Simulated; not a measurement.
BaFI (P4/nmm, No. 129), treated with PBE+SOC (plane waves, PAW).

Settings: plane-wave cutoff 520 eV, 8×8×4 k mesh (along the axes of the cell as run), Fermi–Dirac smearing 0.01 eV, PAW data made under PBE.

Cell (measured lattice):

BaFI has the tetragonal space group P4/nmm, origin choice 1 (No. 129), Pearson symbol tP6. Conventional cell: a = b = 4.654 Å, c = 7.962 Å, α = β = γ = 90.00°. Ba on 2c has 4 F at 2.694 Å and 4 I at 3.581 Å and 1 I at 3.836 Å and 1 I at 4.126 Å. I on 2c is surrounded by 4 Ba at 3.581 Å and 1 Ba at 3.836 Å and 1 Ba at 4.126 Å. F on 2a has 4 Ba at 2.694 Å (tetrahedral). (Neighbours: up to the widest gap in distance over summed covalent radii, below 1.35, at either atom; cation-cation and far metal-metal contacts left out.)

Question: What does this level give for the band gap?

Answer: 
- band gap: 3.63 eV (direct)

Note: cell and atoms aren't relaxed at this level (largest force component 0.07 eV/Å, pressure 1.3 GPa).

Static lattice: no zero-point or thermal effects.

The result took around 12 core-minutes (rough).

The program is an electronic-structure code.
